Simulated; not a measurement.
System: N vacancy in zinc-blende BN (charge state +1). The step: a nearby N atom hops onto the vacant site; the atom moves 2.53 Å along (0.00, -0.49, -0.49) of the unit cell; the moving atom starts with neighbours B at 1.53, 2 B at 1.57, B at 1.59 Å and ends with B at 1.53, 2 B at 1.57, B at 1.59 Å. A PBE band (plane-wave PAW, a 2×2×2 k-point mesh shifted by half a step, 64 host sites, 72 SCF runs with any check of the saddle's order, static, no finite-size correction) gives a forward barrier of 7.34 eV. The saddle point's order was not checked, and it lies on a symmetry element of the cell, where a band can be held. The charge state is imposed; whether it is stable for some Fermi level was not computed. Forms of the defect that were not tried may lie lower.

Single points at the band's start and saddle point can refine it. Rough cost of one point, in units of the band's mean SCF on the same machine:

```tsv
Level	Cost of one point
PBE, a 3×3×3 k-point mesh shifted by half a step	about 3
r2SCAN at 500 eV, a 2×2×2 k-point mesh shifted by half a step	about 3
```

Question: Which of these move the barrier by more than 0.1 eV, and how far does each move it?

Answer: PBE, a 3×3×3 k-point mesh shifted by half a step: 0.00 eV; r2SCAN at 500 eV, a 2×2×2 k-point mesh shifted by half a step: +0.33 eV. Each functional is compared with PBE at the same k-points.

The program is an electronic-structure code.
